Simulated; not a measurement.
System: ZrAl3 (I4/mmm, No. 139). Method: r²SCAN (PAW).

Numerical settings: plane-wave cutoff 560 eV, 20×20×20 k mesh, Fermi–Dirac smearing 0.05 eV, scalar-relativistic PAW data made under PBE.

Response to compression and expansion:

Shape and atoms are relaxed at each volume.

```csv
V (Å³/atom),P (GPa),c (Å),a (Å)
16.542,4.87,16.971,3.949
16.887,2.31,17.099,3.975
17.232,0.00,17.223,4.001
17.576,-2.10,17.347,4.026
17.921,-3.99,17.470,4.051
```

The program is a first-principles code.
